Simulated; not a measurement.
The starting structures come from a database of crystals and need not be the phases stable at ambient conditions.

**Evanescent states of BaSe (Fm-3m, rock salt, 2 atoms a cell, 37.0 Å³ an atom) along the normal of (001)**

These are r2SCAN (plane waves, PAW) values and carry that method's errors.

The gap is the functional's own, uncorrected, and κ follows it; spin-orbit coupling is left out. Mid-gap means the computed energy nearest the middle.

Energies count from the valence-band top; κ is the least over a 6×6 mesh across the current.

| E (eV) | κ (1/Å) | where |
|---|---|---|
| 0.07 | 0.059 | Γ |
| 0.20 | 0.099 | Γ |
| 0.33 | 0.124 | Γ |
| 0.46 | 0.142 | Γ |
| 0.58 | ? | Γ |
| 0.71 | ? | Γ |
| 0.84 | ? | Γ |
| 0.97 | ? | Γ |
| 1.10 | ? | Γ |
| 1.24 | ? | Γ |
| 1.36 | ? | Γ |
| 1.50 | ? | Γ |
| 1.62 | ? | Γ |
| 1.75 | ? | Γ |
| 1.89 | 0.196 | off Γ |
| 2.02 | 0.172 | off Γ |
| 2.15 | 0.142 | off Γ |
| 2.27 | 0.101 | off Γ |

**Question.** Fill in the missing entries.

**Answer.** 
- 0.58, κ (1/Å): 0.156
- 0.71, κ (1/Å): 0.167
- 0.84, κ (1/Å): 0.176
- 0.97, κ (1/Å): 0.184
- 1.10, κ (1/Å): 0.190
- 1.24, κ (1/Å): 0.194
- 1.36, κ (1/Å): 0.198
- 1.50, κ (1/Å): 0.200
- 1.62, κ (1/Å): 0.202
- 1.75, κ (1/Å): 0.202
